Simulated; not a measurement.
EuO: thickness series

The parent structure is EuO in the rock salt structure (space group Fm-3m, No. 225; a = 5.047 Å; ferromagnetic). Axes: x, y, z lie along the cube axes.

Free-standing slabs (2 atom(s) a layer) normal to the z axis with 15 Å of vacuum; in-plane cell held at bulk.

Level of theory: r2SCAN (PAW, spin-orbit coupling left out).

Notes on the quantities. excess energy per area of both faces: slab less bulk energy over the cell's area: twice a surface energy; uncertain by up to 0.2 J/m²; layer's space group: with vacuum.

```tsv
variant	excess energy per area of both faces	thickness between the outermost nuclei	layer's space group	shortest interatomic distance
base	–	–	–	2.523 Å
1 layer	–	–	P4/mmm (No. 123)	2.523 Å
2 layers	1.17 J/m²	2.57 Å	P4/nmm (No. 129)	2.342 Å
3 layers	1.4 J/m²	5.11 Å	P4/mmm (No. 123)	2.402 Å
4 layers	1.3 J/m²	7.62 Å	P4/nmm (No. 129)	2.386 Å
5 layers	1.3 J/m²	10.12 Å	P4/mmm (No. 123)	2.397 Å
6 layers	1.3 J/m²	12.64 Å	P4/nmm (No. 129)	2.398 Å
7 layers	1.3 J/m²	15.17 Å	P4/mmm (No. 123)	2.399 Å
```

The magnetic state is the one reached from the starting moments; the real material's order can differ, and small cells can't hold many antiferromagnetic ones. The state of the 4f shell was not checked for lower solutions. The excess energy carries the mismatch between the slab's and the bulk's meshes. Whether these cells are dynamically stable was not tested. No Hubbard U is applied, and correlation can decide whether such a compound is a metal.
